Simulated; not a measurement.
BP (I-4m2), r2SCAN with spin-orbit coupling, rigid bands: Condition of this run: uniaxial stress zz = -2 GPa (compression positive) (the target of the relaxation). band gap 1.35 eV, N_c = 2.74e19 cm⁻³ and N_v = 1.33e19 cm⁻³ at 300 K, conductivity masses along z (a = (0.00, 2.27, 2.28) Å; b = (2.27, 0.00, 2.28) Å; c = (2.27, 2.27, 0.00) Å) of 0.235 mₑ (electrons) and 0.357 mₑ (holes). Take k_BT = 0.02585 eV.

Q: What thermal injection velocity √(2k_BT/πm) limits a ballistic channel along the direction named?

A: 1.11e7 cm/s for electrons and 9.00e6 cm/s for holes, a ratio of √(m_h/m_e) = 1.23, for dilute carriers.

Q: A film of it is 5 nm thick, with its normal along the direction named. Estimate the confinement energies in an infinite well.

A: ħ²π²/(2m t²) = 0.376 eV·nm²/(m/mₑ × t²) gives 64.0 meV for electrons and 42.1 meV for holes, so the gap would widen to about 1.46 eV. Finite barriers and nonparabolic bands lower this, and with several valleys or bands the heaviest mass along the normal sets the lowest level, not this average.

Q: What built-in voltage has an abrupt junction with N_A = 1e16 and N_D = 1e18 cm⁻³, all dopants ionised?

A: V_bi = E_g/e − (k_BT/e) ln(N_c N_v/(N_A N_D)) = 1.35 − 0.02585 × 10.50 = 1.08 V. It follows the computed gap one for one.

Rigid, parabolic bands with the computed gap; masses take one relaxation time for all states.
